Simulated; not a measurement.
# MoSi2: response to strain

Take MoSi2 (space group I4/mmm, No. 139; relaxed with 0.1 eV smearing) as the base.

```yaml
crystal:
  lattice:
    - [-1.60839, 1.60839, 3.93729]
    - [1.60839, -1.60839, 3.93729]
    - [1.60839, 1.60839, -3.93729]
  atoms:
    - { symbol: Mo, position: [0.00000, 0.00000, 0.00000] }
    - { symbol: Si, position: [0.33508, 0.33508, 0.00000] }
    - { symbol: Si, position: [0.66492, 0.66492, 0.00000] }
```

Cartesian axes are those of the cell as printed.

Strains are applied to the cell and any free atomic positions relax; under stress the whole cell relaxes.

Method: PBE, PAW, 420 eV (spin-orbit coupling left out).

Candidates:
(a) uniaxial strain ε_yy = −1.24 %
(b) uniaxial stress, 0.5 GPa compression along z
(c) isotropic strain −5.83 %

Notes on the quantities. energy relative to the base: free energy F.

Task: Order them by energy relative to the base, highest first.

Result: (c) isotropic strain −5.83 % (+0.327 eV/atom), (a) uniaxial strain ε_yy = −1.24 % (+2.6 meV/atom), (b) uniaxial stress, 0.5 GPa compression along z (0.0 meV/atom)

Beyond what the load breaks, stability against distortions was not tested. The final runs are not spin-polarised.
